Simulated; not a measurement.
# What C interstitial (started 1.98 Å from the nearest host atom), symmetric start does to SiC

Consider a 16-atom supercell of SiC (space group P6_3mc, No. 186; a = 3.094 Å, c = 10.129 Å) at its relaxed geometry.

The change: a neutral C interstitial (started 1.98 Å from the nearest host atom), symmetric start, atoms relaxed at fixed cell.

Computed with PBE, PAW, 420 eV (no SOC). Settings: 5×8×3 k-points, 0.01 eV Fermi–Dirac smearing.

```yaml
largest_displacement_of_a_host_atom_from_its_site_in_the_perfect_cell: 0.54 Å
final_site_of_the_added_atom: 1 C at 1.38 Å and 1 Si at 1.74 Å (bent)
```

Other magnetic orders, which the real material may have, were not ruled out. In so small a cell the defect repeats every few ångströms: this is an ordered compound, not a dilute defect. The defect started on the symmetric site and kept its symmetry, so it may sit on a saddle. Starting moments died away, wholly or in part, for C interstitial (started 1.98 Å from the nearest host atom); another magnetic solution may exist. The defect cell is spin-polarised and ends with 0.0 μB.
